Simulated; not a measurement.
We consider BaAl4 (I4/mmm, No. 139), described by r²SCAN+SOC (plane waves, PAW).

Run with plane-wave cutoff 560 eV, 18×18×18 k mesh, Fermi–Dirac smearing 0.05 eV, PAW data made under PBE.

Shape and atoms are relaxed at each volume.

Pressure at four volumes; x = ln(V/23.620 Å³). One pressure is withheld.

```json
[
 {"V (Å³/atom)": "22.676", "x": "-0.0408", "P (GPa)": "?"},
 {"V (Å³/atom)": "23.148", "x": "-0.0202", "P (GPa)": "1.15"},
 {"V (Å³/atom)": "23.620", "x": "0.0000", "P (GPa)": "0.01"},
 {"V (Å³/atom)": "24.565", "x": "0.0392", "P (GPa)": "-1.96"}
]
```

Pass a parabola P(x) through the three rows shown, estimate the bulk modulus and its pressure derivative near zero pressure, and predict the withheld pressure.

Slopes between the rows: (0.01 − (1.15))/(0.0000 − (-0.0202)) = -56.44 and (-1.96 − (0.01))/(0.0392 − (0.0000)) = -50.26 GPa. Their difference over the span 0.0594 is c = 6.18/0.0594 = 104.0 GPa, so P(x) = 1.15 + (-56.44)(x − (-0.0202)) + 104.0 (x − (-0.0202))(x − (0.0000)). At the middle row B = −dP/dx = −[-56.44 + 104.0 × 0.0202] = 54.3 GPa, and B′ = dB/dP = 2c/B = 3.8. At x = -0.0408 the parabola gives 2.40 GPa; the run gives 2.42 GPa. The Birch–Murnaghan fit to the energies at all volumes has B0 = 54.4 GPa and B′ = 4.1.

Note: the bulk modulus comes from volumes at which shape and atoms were relaxed.

The program is an electronic-structure code.
